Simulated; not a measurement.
Starting structure for NH2 on the 1x1 (100) surface of monoclinic ZrO2 (cut with top plane 2 O), one in a 1x1 cell, started at the site 'over Zr at depth 1.1 Å'.

Host crystal: monoclinic ZrO2, with a band gap (PBE, scalar-relativistic without spin-orbit coupling).

```yaml
crystal:
  lattice:
    - [5.24177, 0.00000, 0.00000]
    - [0.00000, 5.37884, 0.00000]
    - [0.00000, 0.00000, 29.00000]
  atoms:
    - { symbol: O, position: [0.19624, 0.87249, 0.33776] }
    - { symbol: O, position: [0.30376, 0.37249, 0.33776] }
    - { symbol: Zr, position: [0.07348, 0.16444, 0.37438] }
    - { symbol: Zr, position: [0.42652, 0.66444, 0.37438] }
    - { symbol: O, position: [0.74107, 0.90195, 0.40069] }
    - { symbol: O, position: [0.75893, 0.40195, 0.40069] }
    - { symbol: O, position: [0.24260, 0.43749, 0.42438] }
    - { symbol: O, position: [0.25740, 0.93749, 0.42438] }
    - { symbol: Zr, position: [0.55443, 0.17422, 0.45111] }
    - { symbol: Zr, position: [0.94557, 0.67422, 0.45111] }
    - { symbol: O, position: [0.66766, 0.50149, 0.48762] }
    - { symbol: O, position: [0.83234, 0.00149, 0.48762] }
    - { symbol: O, position: [0.16766, 0.67438, 0.51238] }
    - { symbol: O, position: [0.33234, 0.17438, 0.51238] }
    - { symbol: Zr, position: [0.05443, 0.00165, 0.54889] }
    - { symbol: Zr, position: [0.44557, 0.50165, 0.54889] }
    - { symbol: O, position: [0.74260, 0.73839, 0.57562] }
    - { symbol: O, position: [0.75740, 0.23839, 0.57562] }
    - { symbol: O, position: [0.24107, 0.27393, 0.59931] }
    - { symbol: O, position: [0.25893, 0.77393, 0.59931] }
    - { symbol: Zr, position: [0.57348, 0.01144, 0.62562] }
    - { symbol: Zr, position: [0.92652, 0.51144, 0.62562] }
    - { symbol: O, position: [0.69624, 0.30339, 0.66224] }
    - { symbol: O, position: [0.80376, 0.80339, 0.66224] }
    - { symbol: N, position: [0.57348, 0.01144, 0.71189] }
    - { symbol: H, position: [0.72991, 0.01144, 0.73189] }
    - { symbol: H, position: [0.41704, 0.01144, 0.73189] }
```

Computed with PBE (plane waves to 420 eV, PAW).

Slab: 27 atoms, 9.4 Å thick at the start under the adsorbate (thin: gaps and levels are the slab's own); k 4x4x1, smearing 0.01 eV, dipole-corrected; 12 atoms held, the rest relaxed; no symmetry held; spin-polarised, no spin-orbit, no U, no dispersion correction. Held atoms (counted from 1): 1, 2, 3, 4, 5, 6, 7, 8, 9, 10, 11, 12.

Question: Which atoms move most when this structure relaxes, how far, and what energy is gained?

Answer: the energy falls by 1.67 eV. The run ends with a moment of 1.0 μB a cell. At the end it is bonded to Zr. In PBE it is, or lies within 0.03 eV of, the lowest of the starts that converged. Moves over a fifth of the largest (Å, atoms counted from 1):

```json
[
 {"atom": "H27", "Δx": "-1.73", "Δy": "-0.18", "Δz": "-1.28"},
 {"atom": "H26", "Δx": "-2.08", "Δy": "0.21", "Δz": "-0.25"},
 {"atom": "N25", "Δx": "-1.53", "Δy": "0.00", "Δz": "-0.64"}
]
```

Path of the relaxation:

```
step  E − E_final (eV)  largest force component (eV/Å)
----  ----------------  ------------------------------
1                1.668                           2.176
4                0.488                           0.452
6                0.357                           0.382
9                0.204                           0.276
12               0.077                           0.386
15               0.006                           0.436
18               0.002                           0.156
21               0.000                           0.022
```
